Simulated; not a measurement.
## ZnSe, response to strain

The reference is ZnSe in the zinc blende structure (space group F-43m, No. 216; a = 5.733 Å). Axes: x, y, z lie along the cube axes.

Strains are applied to the cell and any free atomic positions relax; under biaxial strain the out-of-plane vector relaxes too.

All numbers come from PBE (plane waves to 420 eV, PAW, scalar-relativistic without spin-orbit coupling).

Notes on the quantities. pressure: mean of the normal stresses, compression positive; energy relative to the base: free energy F.

| case | electron mass | pressure | energy relative to the base |
|---|---|---|---|
| base | 0.090 mₑ (at Γ) | -0.01 GPa | 0 meV/atom |
| biaxial strain −4.63 %, plane normal [001], relaxed out of plane | 0.10 mₑ out of plane, 0.091 mₑ in plane (at Γ) | 2.63 GPa | +26 meV/atom |
| biaxial strain −1.58 %, plane normal [001], relaxed out of plane | 0.092 mₑ (at Γ) | 0.82 GPa | +2.8 meV/atom |
| biaxial strain +0.85 %, plane normal [110], relaxed out of plane | 0.087 mₑ (at Γ) | -0.62 GPa | +1.2 meV/atom |
| isotropic strain −0.49 % | 0.093 mₑ (at Γ) | 0.86 GPa | +0.9 meV/atom |
| isotropic strain +0.87 % | 0.084 mₑ (at Γ) | -1.39 GPa | +2.8 meV/atom |
| isotropic strain +3.34 % | 0.069 mₑ (at Γ) | -4.46 GPa | +37 meV/atom |
| uniaxial strain ε_yy = −1.76 % | 0.093 mₑ (at Γ) | [?] | [?] |
| uniaxial strain ε_zz = −4.05 % | 0.097 mₑ (at Γ) | 2.53 GPa | +9.9 meV/atom |
| tensor shear ε_yz = +2.84 % | – | 0.04 GPa | +8.8 meV/atom |

Q: Complete the table.

A: 
- uniaxial strain ε_yy = −1.76 %, pressure: 1.04 GPa
- uniaxial strain ε_yy = −1.76 %, energy relative to the base: +1.8 meV/atom

A biaxial case was relaxed in a doubled cell and then solved in the primitive one. The levels and masses belong to the bands next to the band gap. Masses are band curvatures over ±0.01 Å⁻¹ around the edge. No phonon test of stability was made.

The program is a code for electronic structure.
